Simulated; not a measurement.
HfO2: response to strain

Take HfO₂ (space group Pca2_1, No. 29; a = 5.294 Å, b = 5.070 Å, c = 5.102 Å) as the base. Axes: x, y, z lie along a, b, c of the conventional cell.

Strains are applied to the cell and any free atomic positions relax; under biaxial strain the out-of-plane vector relaxes too; under stress the whole cell relaxes.

Computed with PBE/PAW, no spin-orbit coupling, earlier PAW set.

Notes on the quantities. smallest direct gap and gap character: taken from the k-points of a Γ-centred 5×5×5 mesh and of the symmetry lines, so that a band edge at k = (0.200, 0.400, 0.400) is the lowest sampled point, and the true minimum may lie beside it; pressure: mean of the normal stresses, compression positive; energy relative to the base: free energy F.

| change | smallest direct gap | gap character | pressure | energy relative to the base |
|---|---|---|---|---|
| base | 4.59 eV | indirect, Γ → k = (0.200, 0.400, 0.400) in the run's primitive reciprocal basis | 0.01 GPa | 0 meV/atom |
| biaxial strain +2.05 %, plane normal [001], relaxed out of plane | ? | ? | ? | ? |
| isotropic strain −3.29 % | 4.68 eV | indirect, Γ → Y | 24.72 GPa | +78 meV/atom |
| uniaxial strain ε_yy = −3.08 % | 4.50 eV | indirect, Γ → k = (0.125, 0.5, 0), on the line S–Y near Y | 6.82 GPa | +13 meV/atom |
| uniaxial strain ε_zz = −5.99 % | – | direct at Y | 11.90 GPa | +47 meV/atom |
| uniaxial strain ε_zz = +4.83 % | 4.33 eV | indirect, Γ → Y | -8.46 GPa | +30 meV/atom |
| uniaxial stress, 8 GPa tension along z | 4.46 eV | indirect, Γ → k = (0.200, 0.400, 0.400) in the run's primitive reciprocal basis | – | +6.9 meV/atom |

Task: Complete the table.

Result: 
- biaxial strain +2.05 %, plane normal [001], relaxed out of plane, smallest direct gap: 4.65 eV
- biaxial strain +2.05 %, plane normal [001], relaxed out of plane, gap character: indirect, Γ → k = (0.200, 0.400, 0.400) in the base's primitive reciprocal basis, the same point as in the base
- biaxial strain +2.05 %, plane normal [001], relaxed out of plane, pressure: -4.71 GPa
- biaxial strain +2.05 %, plane normal [001], relaxed out of plane, energy relative to the base: +11 meV/atom

Spin-orbit coupling, missing from the scalar runs, can matter with Hf. Stability under load was not tested beyond the relaxation. This is not the structure that HfO2 has at room temperature and ambient pressure.
